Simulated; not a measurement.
Consider TaN (space group P-6m2, No. 187; a = 2.9501 Å, c = 2.8977 Å). Axes: x lies along a and z along c of the hexagonal cell.

Method: PBE, no spin-orbit coupling, earlier PAW set.

Before the change:

```
Property                         Value
-----------------------------  -------
Shortest interatomic distance  2.236 Å
Pressure                       0.0 GPa
Band gap                          zero
```

It is then changed as follows: the cell is stretched by 3.29 % along z with no lateral relaxation, atoms relaxed at fixed cell.

Question: Estimate the effect on the shortest interatomic distance, pressure, energy relative to the base and band gap.

Answer: The shortest interatomic distance goes up by 0.031 Å, from 2.236 Å to 2.267 Å; the pressure (mean of the normal stresses, compression positive) goes from zero to -10.7 GPa; the energy goes up by 28 meV/atom; the band gap is still zero.

The mesh was chosen for an insulator and is coarse for the gapless case. With Ta present, leaving out spin-orbit coupling can change the band edges. The cells carry an imposed strain or load. Whether these cells are dynamically stable was not tested. All final runs are without spin polarisation. This is not the structure that TaN has at room temperature and ambient pressure. The zero or small gap of TaN can change with the level of theory.
